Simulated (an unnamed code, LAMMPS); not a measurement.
Pair distribution: Nanocrystalline Si, 2 randomly turned grains in a cube of 2.73 nm, 988 atoms

Cell 27.25 × 27.25 × 27.25 Å, Si988, 988 atoms. Prepared with modified Tersoff potential of Kumagai et al. (Si.tersoff.mod) in LAMMPS: 60 ps at 1200 K and cooling over 30 ps at zero pressure, scaled to the PBE lattice parameter, minimised. 

The atoms were then moved on from this classical minimum, and PBE (support functions at accuracy medium on the grid of 420 eV, PAW; the unnamed code) was run on the resulting geometry as a single point.

PBE did not relax the atoms in this run and finds force components up to 0.204 eV/Å, so the distances and angles are not those of a PBE minimum.

(r (Å), g(r)): (1.850, 0.000); (1.950, 0.000); (2.050, 0.000); (2.150, 0.000); (2.250, 0.313); (2.350, 8.58); (2.450, 2.36); (2.550, 0.284); (2.650, 0.042); (2.750, 0.013); (2.850, 0.016); (2.950, 0.015); (3.050, 0.035); (3.150, 0.050); (3.250, 0.091); (3.350, 0.209); (3.450, 0.466); (3.550, 0.662); (3.650, 1.08); (3.750, 2.29); (3.850, 3.60); (3.950, 2.73); (4.050, 1.33); (4.150, 0.860); (4.250, 0.806); (4.350, 1.11); (4.450, 1.56); (4.550, 1.78); (4.650, 1.48); (4.750, 0.731); (4.850, 0.473); (4.950, 0.424); (5.050, 0.378); (5.150, 0.397); (5.250, 0.560); (5.350, 0.711); (5.450, 0.742); (5.550, 0.794); (5.650, 0.800); (5.750, 0.878); (5.850, 1.18); (5.950, 1.43); (6.050, 1.15); (6.150, 0.769); (6.250, 0.601); (6.350, 0.615); (6.450, 0.872); (6.550, 1.19); (6.650, 1.51); (6.750, 1.68); (6.850, 1.37); (6.950, 1.23)

### Question
What do the first shell and the bonding look like?

### Answer

- coordination (neighbours within 2.809 Å): 0.9 % 3-fold, 97.0 % 4-fold, 2.1 % 5-fold
- Si-Si bonds, mean ± spread: 2.379 ± 0.054 Å
- bond angles, mean ± spread: 109.1° ± 9.2°
